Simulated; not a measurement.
Starting geometry of a relaxation of a model of amorphous Si24O48Ag2, as a machine-learned potential (CHGNet) left it. It is a model cell: composition and starting density were chosen by hand, and all elements were melted together.

```xyz
74
Lattice="10.3917 0.0000 0.0000 0.0000 10.3917 0.0000 0.0000 0.0000 10.3917" Properties=species:S:1:pos:R:3 pbc="T T T"
Si    10.2513     1.0210     9.4644
Si     8.8529     9.7412     2.6047
Si     3.3621     8.9938     4.3263
Si     6.1761     9.4637     1.3815
Si     6.6695     6.8440     2.5662
Si     9.0900     8.6254     8.2535
Si     2.1718     4.9136     7.6047
Si     1.2703     0.5511     4.7291
Si     6.1379     8.8808     8.8095
Si     7.9658     3.2421     9.2642
Si     4.1636     0.9526     5.6304
Si     9.7849     5.5466     8.0343
Si     9.8144     7.1259     2.9695
Si     4.5730     5.9892     4.5849
Si     4.8160     6.2533     7.8266
Si     3.6818     4.0135     2.2532
Si     2.2310     1.7807     7.6502
Si     0.2923     1.6000     1.9834
Si     6.5497     1.2866     7.2736
Si     0.4295     5.5340     5.2473
Si     8.7669    10.2589     5.5804
Si     5.9385     4.9672     0.1778
Si     0.6678     4.5128     2.4578
Si     4.3631     0.9990     2.7158
O      3.2371     0.7580     8.2805
O      0.0641     6.9221     4.4748
O      1.7856     9.3933     4.6919
O      5.6764     5.4629     9.0037
O     10.3784     5.9295     2.0046
O      9.3042     0.8903     2.4293
O      8.2702     9.6507     4.1503
O      5.5591     9.0724    10.3150
O      1.3171     1.3002     3.2742
O      4.6094     4.5652     1.0280
O      9.8001     9.8644     9.0887
O      0.8314     4.9684     8.5282
O      8.9435     9.0785     6.6844
O      4.9013     5.8095     6.2146
O      0.6873     1.6380     8.1753
O      9.6317     5.2584     6.3852
O      8.6490     4.6484     8.7627
O      5.1688     7.8602     7.9573
O      3.6825     7.3895     4.3248
O      8.2071     7.0066     3.0278
O      3.9505     4.6698     3.7724
O     10.0994     8.6650     2.4665
O      6.0211     6.1061     3.8517
O      0.5361     4.3694     4.1053
O     10.2025     0.6656     5.4171
O      5.6601     0.5548     1.8377
O     10.3512     3.1856     1.8472
O      3.5893     9.9282     2.9655
O      7.8087     9.4916     1.3829
O      6.9371     3.6652     0.0621
O      7.6526     0.9624     6.0898
O      1.8129     5.5155     6.1092
O      2.4276     1.3410     5.8163
O      2.6515     3.3552     7.5108
O      7.0937     2.6089     8.0341
O      4.2253     9.7160     5.5590
O      3.6987     2.3626     2.0945
O      7.6382     8.2585     8.8866
O      5.1167     1.7372     6.6605
O      6.3138    10.3572     8.1563
O      9.8351     7.1632     8.2934
O      4.6988     1.5411     4.2241
O      3.2659     5.9268     8.2432
O      9.0003     2.0579     9.7069
O      0.7233     1.0205     0.4875
O      6.6637     6.1067     1.1027
O      5.8359     8.2527     2.4268
O      2.1818     4.5279     1.9054
Ag     2.6384     9.2025     8.8884
Ag     8.2106     3.4975     5.5196
```

Method: PBE, scalar-relativistic without spin-orbit coupling (plane waves to 420 eV, PAW). Sampling: the zone centre alone; Fermi-Dirac width 0.02 eV; no spin polarisation. The cell is held.

Neighbours within Si-Si 2.60 Å, Si-O 2.06 Å, Si-Ag 2.82 Å, O-O 1.58 Å, O-Ag 2.53 Å, Ag-Ag 3.19 Å count as bonded. Two cations that share two anions don't count as bonded, nor two that share one unless they lie closer than Si-Si 2.38 Å, Si-Ag 2.74 Å, Ag-Ag 3.10 Å.

Q: What does the relaxation do?

A: The energy falls by 24 meV/atom in 40 steps, and the largest force component goes from 0.62 to 0.019 eV/Å. The calculation finished and met its thresholds. Stress components of up to 2.5 GPa stay. Mean coordination at one set of cut-offs (metal atoms count anions alone where O, N, F or Cl are present): Si 4.00 to 4.04, O 2.04 to 2.06, Ag 1.00 to 1.50.

Q: Which 12 atoms move most, and how (Å, apart from the cell's own change and a common shift)?

A: 
| atom | dx | dy | dz |
|---|---|---|---|
| Ag74 | -1.09 | -1.08 | -3.36 |
| Ag73 | 0.70 | 2.14 | 1.66 |
| O61 | 1.12 | 0.35 | 0.17 |
| O66 | -0.92 | -0.14 | -0.26 |
| O72 | 0.19 | -0.46 | 0.26 |
| O52 | 0.17 | -0.39 | -0.17 |
| O50 | 0.17 | -0.17 | 0.39 |
| O29 | 0.42 | 0.02 | 0.08 |
| O70 | 0.28 | -0.27 | 0.15 |
| Si24 | -0.19 | -0.11 | -0.35 |
| O34 | -0.06 | 0.40 | 0.05 |
| O63 | -0.02 | 0.02 | -0.37 |
